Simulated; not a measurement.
Consider AlN in the wurtzite structure (space group P6_3mc, No. 186; a = 3.1136 Å, c = 4.9832 Å).

The other end (x = 1) is AlAs in the wurtzite structure (space group P6_3mc, No. 186; a model cell, its experimental status unchecked): 22.83 Å³/atom, gap 1.64 eV; this end may not be an ambient phase.

The values are results of PBEsol, no spin-orbit coupling, earlier PAW set, not measurements.

Base values:

The gap character comes out as direct at Γ.

Now apply this change: As replaces 33.3 % of the N, ordered in a cell of 12 atoms (starting symmetry P31m) and fully relaxed.

Tabulated Pauling electronegativity and covalent radius: N 3.04, 0.71 Å; As 2.18, 1.19 Å.

Starting cell:

```xyz
12
Lattice="0.0000 0.0000 -5.5671 -5.2177 -3.0124 0.0000 0.0000 6.0249 0.0000" Properties=species:S:1:pos:R:3 pbc="T T T"
Al     0.0000     2.0083    -0.0200
Al    -1.7392     5.0207    -0.0200
Al    -3.4785     2.0083    -0.0200
Al    -3.4785     4.0166    -2.8036
Al     0.0000     4.0166    -2.8036
Al    -1.7392     1.0041    -2.8036
N      0.0000     2.0083    -3.4606
N     -1.7392     5.0207    -3.4606
N     -3.4785     2.0083    -3.4606
As    -3.4785     4.0166    -0.6770
N      0.0000     4.0166    -0.6770
As    -1.7392     1.0041    -0.6770
```

Problem. How does this affect the mixing energy, mean first-shell distances and gap character?

Solution. The mixing energy is +0.310 eV/atom (against an end that may be hypothetical); the mean first-shell distances amounts to N–Al 1.973 Å (shortest bond in the end compound 1.891 Å), As–Al 2.345 Å (shortest bond in the end compound 2.454 Å); the gap character (in this cell's own zone, which can be folded) becomes indirect, K → Γ (base: direct at Γ).

Each cell is one ordered arrangement of few atoms, which overstates ordering effects compared with a random alloy. No phonon test of stability was made. This is not the structure that AlAs has at room temperature and ambient pressure. k-point labels follow each cell's own Brillouin zone.
